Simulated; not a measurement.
Consider a 16-atom cell of (Si,Sn) started in the hexagonal diamond (lonsdaleite) structure, site fractions Si 0.125, Sn 0.875, short-range order -0.14 among the nearest mixed sites of the first mixed sublattice (0 is random, a negative value favours unlike neighbours), space group Cm at the end. Its start:

```xyz
16
Lattice="-4.5898 0.0179 -7.5941 4.5898 0.0178 -7.5941 4.5898 -7.9323 0.0187" Properties=species:S:1:pos:R:3 pbc="T T T"
Sn     2.5098    -1.3982    -7.2103
Sn    -2.5097    -1.3982    -7.2103
Sn     4.5898    -5.0883    -7.1386
Sn     0.0000    -5.2634    -6.8017
Sn     0.0000    -2.6204    -8.0036
Si     4.5898    -2.6787    -8.1516
Sn     2.2808    -6.5717    -8.0799
Sn     6.8989    -6.5717    -8.0799
Sn     0.0000    -2.5825   -10.8985
Sn     0.0000    -2.7943    -3.1673
Sn     2.4886    -6.5058   -10.9617
Sn     2.1012    -6.5237    -3.3677
Sn     2.1730    -1.3298    -4.3259
Sn     2.4168    -1.3119   -11.9200
Sn     4.5898    -5.3454    -4.2600
Si     4.5898    -5.1888   -11.7790
```

The mixing enthalpy is taken against the end members in the hexagonal diamond (lonsdaleite) type (which need not be the stable form of every end member), relaxed in the same cell and mesh.

Levels used, each named beside its values: PBE (plane waves to 420 eV, PAW); PBE with spin-orbit coupling (plane waves to 420 eV, PAW); HSE06 (plane waves to 420 eV, PAW). Geometries and values that name no level are of the first. Values not marked SOC have no spin–orbit coupling. Its k-point mesh 4×4×4, Fermi–Dirac width 0.01 eV. HSE06 ran on meshes of its own (3×3×3); its edges and gaps are taken over the mesh and over extra points off it, mostly where PBE has its edges.

```
end member  weight  volume per atom (Å³)
----------  ------  --------------------
Si           0.125                 20.44
Sn           0.875                 36.79
```

Q: Predict the alloy's volume, bond lengths, mixing enthalpy and gap.

A: 
- volume per atom: 34.37 Å³
- Sn–Sn bonds (within 1.22 times the sum of covalent radii): 2.864 Å on average, from 2.814 to 2.896 (24)
- Si–Sn bonds (within 1.22 times the sum of covalent radii): 2.681 Å on average, from 2.662 to 2.703 (8)
- mixing enthalpy per site of the mixed sublattice: 58 meV
- departure of the mean lattice parameter from Vegard's line: under 0.15 %, inside the noise of the relaxations
- PBE gap over the mesh and listed points off it: closed or nearly so
- HSE06 gap: closed or nearly so (0.06 eV on the 3×3×3 mesh alone)
- PBE+SOC gap over the mesh and listed points off it: closed or nearly so
